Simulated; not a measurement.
Hf (hcp), prismatic {10-10} plane, cut in the gap of 1.85 Å, slip along 1/3<11-20>. One fault in a tilted periodic cell of 12 layers (16.649 Å high, held); atoms relax along the normal alone, which with the held height raises the peaks somewhat. Slip vector 3.204 Å long. k-points: Γ-centred 13×8×3 mesh; occupations: Fermi-Dirac, 0.10 eV; spin polarisation not allowed. No spin-orbit coupling.

Q: What is the computed shape of the fault-energy line (peak, inner minima, steepest slope) (PBE)?

A: 
highest fault energy on the line: 384 mJ/m² at 0.58 of the slip
inner minima (faults that can rest on this line): none on the points computed
steepest rise (ideal shear stress of rigid slip, from neighbouring points): 4.1 GPa
pressure of the held cell at the peak: 0.08 GPa
(fraction of slip, γ (mJ/m²)): (0.000, 0); (0.083, 55); (0.167, 165); (0.250, 271); (0.333, 356); (0.417, 384); (0.500, 381); (0.583, 384); (0.667, 356); (0.750, 271); (0.833, 165); (0.917, 55)
